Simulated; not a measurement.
A 95-atom cell of N vacancy in TaN (P-6m2), charge 0, off equilibrium (a step of a relaxation). Method: PBE, PAW (plane waves to 420 eV). 4×4×3 shifted k-points, no spin polarisation. The relaxation began from host sites. No random moves were made, so the site's symmetry is held.

```
95
Lattice="8.850 0.000 0.000 0.000 10.219 0.000 0.000 0.000 11.591" Properties=species:S:1:pos:R:3 pbc="T T T"
Ta     0.000     0.023     1.446
Ta     1.487     2.546     1.479
N      1.478     0.868     0.000
Ta     0.000    -0.001     4.356
Ta     1.473     2.555     4.344
N      0.000     3.409     2.909
N      1.480     0.840     2.907
Ta     0.000    -0.001     7.235
Ta     1.473     2.555     7.247
N      0.000     3.408     5.795
N      1.481     0.853     5.795
Ta     0.000     0.023    10.145
Ta     1.487     2.546    10.112
N      0.000     3.409     8.682
N      1.480     0.840     8.684
Ta     0.000     5.130     1.479
Ta     1.476     7.665     1.446
N      0.000     8.527     0.000
N      1.460     5.958     0.000
Ta     0.000     5.111     4.345
Ta     1.476     7.672     4.347
N      0.000     8.525     2.893
N      1.484     5.972     2.906
Ta     0.000     5.111     7.246
Ta     1.476     7.672     7.244
N      0.000     8.515     5.795
N      1.472     5.967     5.795
Ta     0.000     5.130    10.112
Ta     1.476     7.665    10.145
N      0.000     8.525     8.698
N      1.484     5.972     8.685
Ta     2.947    -0.002     1.446
Ta     4.425     2.562     1.446
N      2.938     3.393     0.000
N      4.425     0.854     0.000
Ta     2.955    -0.006     4.348
Ta     4.425     2.551     4.351
N      2.960     3.409     2.906
N      4.425     0.852     2.894
Ta     2.955    -0.006     7.244
Ta     4.425     2.551     7.240
N      2.948     3.403     5.795
N      4.425     0.848     5.795
Ta     2.947    -0.002    10.146
Ta     4.425     2.562    10.145
N      2.960     3.409     8.685
N      4.425     0.852     8.697
Ta     2.933     5.099     1.446
Ta     4.425     7.657     1.446
N      2.950     8.515     0.000
N      4.425     5.947     0.000
Ta     2.953     5.112     4.355
Ta     4.425     7.660     4.341
N      2.952     8.514     2.892
N      4.425     5.950     2.891
Ta     2.953     5.112     7.236
Ta     4.425     7.660     7.250
N      2.955     8.513     5.795
N      4.425     5.965     5.795
Ta     2.933     5.099    10.145
Ta     4.425     7.657    10.145
N      2.952     8.514     8.699
N      4.425     5.950     8.700
Ta     5.903    -0.002     1.446
Ta     7.363     2.546     1.479
N      5.912     3.393     0.000
N      7.372     0.868     0.000
Ta     5.896    -0.006     4.348
Ta     7.377     2.555     4.344
N      5.890     3.409     2.906
N      7.371     0.840     2.907
Ta     5.896    -0.006     7.244
Ta     7.377     2.555     7.247
N      5.902     3.403     5.795
N      7.369     0.853     5.795
Ta     5.903    -0.002    10.146
Ta     7.363     2.546    10.112
N      5.890     3.409     8.685
N      7.371     0.840     8.684
Ta     5.918     5.099     1.446
Ta     7.374     7.665     1.446
N      5.900     8.515     0.000
N      7.390     5.958     0.000
Ta     5.898     5.112     4.355
Ta     7.374     7.672     4.347
N      5.898     8.514     2.892
N      7.366     5.972     2.906
Ta     5.898     5.112     7.236
Ta     7.374     7.672     7.244
N      5.895     8.513     5.795
N      7.378     5.967     5.795
Ta     5.918     5.099    10.145
Ta     7.374     7.665    10.145
N      5.898     8.514     8.699
N      7.366     5.972     8.685
```

Problem. Which atoms (counted from 1) feel the largest forces, and how much energy is released by the end of this relaxation?

Solution. 
```tsv
atom	Fx	Fy	Fz	size (eV/Å)
Ta16	0.00	-0.28	-0.49	0.57
Ta28	0.00	-0.28	0.49	0.57
Ta13	-0.21	0.15	0.49	0.55
Ta2	-0.21	0.15	-0.49	0.55
Ta77	0.21	0.15	0.49	0.55
Ta65	0.21	0.15	-0.49	0.55
```
Relaxation lowers the energy by 0.072 eV.
